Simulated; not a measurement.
A 112-atom cell of Al on the Ta site in Ta2O5 (C2/c), charge −1, off equilibrium (a step of a relaxation). Method: PBE, PAW (plane waves to 420 eV). 2×2×2 shifted k-points, spin-polarised from a moment of 1 μB. The relaxation began from the geometry relaxed at the charge before, with small random moves.

```
112
Lattice="12.923 0.000 0.163 0.000 9.852 0.000 -2.681 0.000 10.861" Properties=species:S:1:pos:R:3 pbc="T T T"
Al     1.538     1.193     1.592
Ta     0.812     3.681     4.167
Ta     3.593     1.216     4.002
Ta     4.281     3.639     1.340
Ta     7.229     1.264     4.275
Ta     7.934     3.649     1.547
Ta    10.947     1.127     1.403
Ta    10.159     3.678     4.067
O     -0.222     0.554     1.412
O     -1.003     4.376     4.050
O      0.127     2.222     5.366
O      0.815     2.682     2.647
O      1.762     0.331     3.403
O      2.483     4.556     0.752
O      3.300     2.131     2.089
O      2.648     2.806     4.744
O      5.062     0.257     0.134
O      4.324     4.666     2.889
O      5.442     1.920     4.131
O      6.125     2.993     1.451
O      7.271     0.263     2.726
O      6.587     4.687     5.440
O      8.907     2.147     0.776
O      8.243     2.804     3.511
O      9.109     0.333     4.862
O      9.769     4.589     2.135
O     10.773     2.240     2.948
O     11.421     2.682     0.228
Ta     0.117     1.249     6.927
Ta    -0.614     3.547     9.749
Ta     2.330     1.254     9.460
Ta     2.953     3.719     6.744
Ta     5.926     1.249     9.734
Ta     6.562     3.682     6.997
Ta     9.451     1.221     6.815
Ta     8.770     3.729     9.538
O     -1.679     0.545     6.778
O     -2.362     4.380     9.529
O     -1.197     2.186    10.857
O     -0.542     2.693     8.092
O      0.483     0.332     8.842
O      1.148     4.606     6.187
O      1.987     2.134     7.496
O      1.362     2.833    10.218
O      3.639     0.260     5.570
O      3.007     4.666     8.310
O      4.136     1.925     9.572
O      4.781     3.021     6.847
O      5.944     0.252     8.168
O      5.240     4.680    10.863
O      7.588     2.134     6.222
O      6.926     2.799     8.933
O      7.801     0.339    10.306
O      8.438     4.595     7.572
O      9.438     2.227     8.356
O     10.116     2.711     5.643
Ta     1.454     6.143     1.497
Ta     0.811     8.645     4.164
Ta     3.659     6.186     4.022
Ta     4.269     8.624     1.307
Ta     7.264     6.154     4.270
Ta     7.889     8.607     1.563
Ta    10.784     6.138     1.381
Ta    10.118     8.660     4.085
O     -0.346     5.472     1.357
O     -1.029     9.282     4.075
O      0.141     7.175     5.405
O      0.771     7.652     2.656
O      1.806     5.266     3.434
O      2.490     9.559     0.744
O      3.308     7.052     2.073
O      2.656     7.735     4.781
O      4.986     5.165     0.187
O      4.328     9.562     2.875
O      5.464     6.845     4.142
O      6.114     7.969     1.412
O      7.259     5.170     2.717
O      6.581     9.617     5.436
O      8.926     7.057     0.793
O      8.256     7.726     3.509
O      9.109     5.252     4.850
O      9.813     9.509     2.150
O     10.776     7.136     2.934
O     11.458     7.625     0.220
Ta     0.114     6.152     6.961
Ta    -0.585     8.714     9.695
Ta     2.220     6.122     9.488
Ta     2.967     8.613     6.751
Ta     5.849     6.190     9.708
Ta     6.575     8.605     6.993
Ta     9.451     6.135     6.789
Ta     8.782     8.623     9.516
O     -1.681     5.475     6.780
O     -2.365     9.323     9.525
O     -1.229     7.158    10.812
O     -0.531     7.644     8.137
O      0.489     5.270     8.884
O      1.136     9.540     6.159
O      1.996     7.068     7.499
O      1.300     7.728    10.227
O      3.660     5.191     5.581
O      3.006     9.611     8.297
O      4.084     6.829     9.567
O      4.780     7.940     6.858
O      5.918     5.180     8.159
O      5.263     9.608    10.868
O      7.589     7.064     6.238
O      6.913     7.724     8.944
O      7.762     5.260    10.298
O      8.440     9.522     7.577
O      9.441     7.146     8.357
O     10.108     7.637     5.636
```

**Question.** Which atoms (counted from 1) feel the largest forces, and how much energy is released by the end of this relaxation?

**Answer.** 
```csv
atom,Fx,Fy,Fz,size (eV/Å)
Ta58,-0.68,0.33,1.39,1.58
O68,0.15,-0.88,-0.98,1.33
O27,0.27,-0.84,-0.73,1.15
Ta4,1.00,0.02,0.45,1.10
Ta3,0.88,0.60,0.10,1.07
```
Relaxation lowers the energy by 0.35 eV.
